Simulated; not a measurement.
**Eu: Eu → Y**

Take Eu in the bcc (W type) structure (space group Im-3m, No. 229; a = 4.236 Å; ferromagnetic) as the base.

One thing is altered: full substitution Eu → Y, then cell and atoms are relaxed.

Computed with PBEsol/PAW, without spin-orbit coupling. k-mesh 16×16×16 (Γ-centred); smearing 0.05 eV (Fermi–Dirac), for the changed cell.

```
quantity                                  base          changed        shift
-----------------------------  ---------------  ---------------  -----------
density                             6.64 g/cm³       4.71 g/cm³  -1.93 g/cm³
lattice parameter a                   423.6 pm         397.4 pm     -26.2 pm
space group                    Im-3m (No. 229)  Im-3m (No. 229)            –
shortest interatomic distance         366.9 pm         344.1 pm    -22.72 pm
band gap                                  zero             zero            –
```

Final structure:

```
Y
1.0
   -1.98683     1.98683     1.98683
    1.98683    -1.98683     1.98683
    1.98683     1.98683    -1.98683
Y
1
Cartesian
  0.00000   0.00000   0.00000
```

The magnetic state is the one reached from the starting moments; the real material's order can differ, and small cells can't hold many antiferromagnetic ones. The state of the 4f shell was not checked for lower solutions. Stability against distortions was not tested. Bcc is the high-temperature form of yttrium; at room temperature the metal is hcp. Spin-polarised in the final run: base; the other runs are not.
